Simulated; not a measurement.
## MnS: magnetic orders

The parent structure is MnS in the rock salt structure (space group Fm-3m, No. 225; a = 5.1058 Å; ferromagnetic).

Each order is relaxed in cell and atoms; arrows give the starting signs on the magnetic atoms, and q is in reciprocal vectors of the primitive two-atom cell, not of the cubic one.

All numbers come from an electronic-structure code, PBE, PAW, cutoff 420 eV, no SOC.

Notes on the quantities. energy relative to the base: σ→0; to 0.01 eV only: unlike meshes or grids; space group: of the atoms, moments ignored.

```json
[
 {"change": "base", "volume per atom": "16.64 Å³", "energy relative to the base": "0.00 eV/atom", "space group": "Fm-3m (No. 225)"},
 {"change": "non-magnetic", "volume per atom": "…", "energy relative to the base": "+0.63 eV/atom", "space group": "Fm-3m (No. 225)"},
 {"change": "↑↓ start, q = (0, 1/2, 1/2), 4 atoms", "volume per atom": "16.81 Å³", "energy relative to the base": "-0.01 eV/atom", "space group": "…"},
 {"change": "↑↓ start, q = (0, 0, 1/2), 4 atoms", "volume per atom": "…", "energy relative to the base": "…", "space group": "R-3m (No. 166)"}
]
```

### Question
Some entries are withheld; estimate them.

### Answer

- non-magnetic, volume per atom: 12.93 Å³
- ↑↓ start, q = (0, 1/2, 1/2), 4 atoms, space group: I4/mmm (No. 139)
- ↑↓ start, q = (0, 0, 1/2), 4 atoms, volume per atom: 16.89 Å³
- ↑↓ start, q = (0, 0, 1/2), 4 atoms, energy relative to the base: -0.07 eV/atom

Other magnetic orders, which the real material may have, were not ruled out. Stability against distortions was not tested. Spin-polarised in the final run: base, ↑↓ start, q = (0, 1/2, 1/2), 4 atoms and ↑↓ start, q = (0, 0, 1/2), 4 atoms; the other runs are not. In its common phase, real MnS is an antiferromagnetic insulator at low temperature.
